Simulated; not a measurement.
Start from LiCl in the rock salt structure (space group Fm-3m, No. 225).

```xyz
2
Lattice="0.0000 2.5752 2.5752 2.5752 0.0000 2.5752 2.5752 2.5752 0.0000" Properties=species:S:1:pos:R:3 pbc="T T T"
Li     0.0000     0.0000     0.0000
Cl     2.5752     2.5752     2.5752
```

Cartesian axes are those of the cell as printed.

Method: PBE (PAW; 420 eV plane waves; without spin-orbit coupling).

Strains are applied to the cell and any free atomic positions relax.

One change was made to it. Results:

```tsv
quantity	base	after
energy relative to the base (free energy F)	0 meV/atom	+0.7 meV/atom
pressure (mean of the normal stresses, compression positive)	0.00 GPa	0.51 GPa
gap character	direct at Γ	direct at Γ
band gap	6.26 eV	6.33 eV
```

**Question.** Which of these changes matches the shifts?
(A) uniaxial strain ε_zz = −1.50 %
(B) uniaxial strain ε_zz = −3.00 %
(C) uniaxial strain ε_zz = +3.00 %

**Answer.** A, uniaxial strain ε_zz = −1.50 %. For comparison, the band gap in the other runs: uniaxial strain ε_zz = +3.00 % gives 6.05 eV; uniaxial strain ε_zz = −3.00 % gives 6.40 eV.

No phonon test of stability was made. k-point labels follow each cell's own Brillouin zone.
